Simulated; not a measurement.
MgO under load (space group R-3m), the program with r2SCAN, rigid bands. Condition of this run: biaxial stress in (111) of -6 GPa (compression positive) (the target of the relaxation). Band gap 5.23 eV, N_c = 5.54e18 cm⁻³ and N_v = 7.34e19 cm⁻³ at 300 K, conductivity masses, averaged over directions, of 0.364 mₑ (electrons) and 1.46 mₑ (holes). Under this load the holes' mass is strongly anisotropic, much lighter along [111] than in the (111) plane, so results for holes from the average are only rough. Take k_BT = 0.02585 eV.

### Question
A film of it is 2 nm thick. Estimate the confinement energies in an infinite well.

### Answer
ħ²π²/(2m t²) = 0.376 eV·nm²/(m/mₑ × t²) gives 258 meV for electrons and 64.4 meV for holes, so the gap would widen to about 5.55 eV. Finite barriers and nonparabolic bands lower this, and with several valleys or bands the heaviest mass along the normal sets the lowest level, not this average.

### Question
What thermal injection velocity √(2k_BT/πm) limits a ballistic channel?

### Answer
8.92e6 cm/s for electrons and 4.45e6 cm/s for holes, a ratio of √(m_h/m_e) = 2.00, for dilute carriers.

### Question
Find the intrinsic carrier density and the intrinsic Fermi level.

### Answer
n_i = √(N_c N_v) exp(−E_g/2k_BT) = 2.02e19 × exp(−101.15) = 2.4e-25 cm⁻³. The level lies (k_BT/2) ln(N_v/N_c) = 33 meV from mid-gap (positive towards the conduction band). Each 0.1 eV added to the gap lowers n_i by a factor of 6.9.

Rigid bands with the computed gap; masses take one relaxation time for all states. Spin-orbit coupling is left out. Geometry: cell and atoms relaxed with PBEsol.
